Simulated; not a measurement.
The parent structure is GaP in the zinc blende structure (space group F-43m, No. 216; a = 5.391 Å). Axes: x, y, z lie along the cube axes.

Structures relaxed with LDA/PAW, no spin-orbit coupling.

Base:

Simulated powder pattern, Mo Kα, λ = 0.71073 Å (kinematic, ideal powder, no thermal factors, no anomalous dispersion; the 8 strongest lines at most, above 2 %, up to 2θ = 40°):

```tsv
2θ (°)	I/Imax (%)	hkl
13.11	100	(111)
15.15	15	(200)
21.49	67	(220)
25.25	49	(311)
30.57	11	(400)
33.39	20	(331)
34.29	5.3	(420)
37.68	22	(422)
```

Modification: the cell is compressed by 3.00 % along z with no lateral relaxation, atoms relaxed at fixed cell.

### Question
Where do the lines fall after the change?

### Answer

Simulated powder pattern, Mo Kα, λ = 0.71073 Å (kinematic, ideal powder, no thermal factors, no anomalous dispersion; the 8 strongest lines at most, above 2 %, up to 2θ = 40°):

```json
[
 {"2θ (°)": "13.25", "d (Å)": "3.081", "I/Imax (%)": "100", "hkl": "(111)"},
 {"2θ (°)": "15.15", "d (Å)": "2.696", "I/Imax (%)": "10", "hkl": "(200)"},
 {"2θ (°)": "21.49", "d (Å)": "1.906", "I/Imax (%)": "23", "hkl": "(220)"},
 {"2θ (°)": "21.83", "d (Å)": "1.877", "I/Imax (%)": "44", "hkl": "(202)"},
 {"2θ (°)": "25.33", "d (Å)": "1.621", "I/Imax (%)": "34", "hkl": "(311)"},
 {"2θ (°)": "25.91", "d (Å)": "1.585", "I/Imax (%)": "16", "hkl": "(1 1 3)"},
 {"2θ (°)": "33.90", "d (Å)": "1.219", "I/Imax (%)": "13", "hkl": "(3 1 3)"},
 {"2θ (°)": "37.88", "d (Å)": "1.095", "I/Imax (%)": "15", "hkl": "(422)"}
]
```

The indices refer to the base's conventional cell; one index is shown for lines that coincide. The space group is now I-4m2 (No. 119).

The cells carry an imposed strain or load. Whether these cells are dynamically stable was not tested.
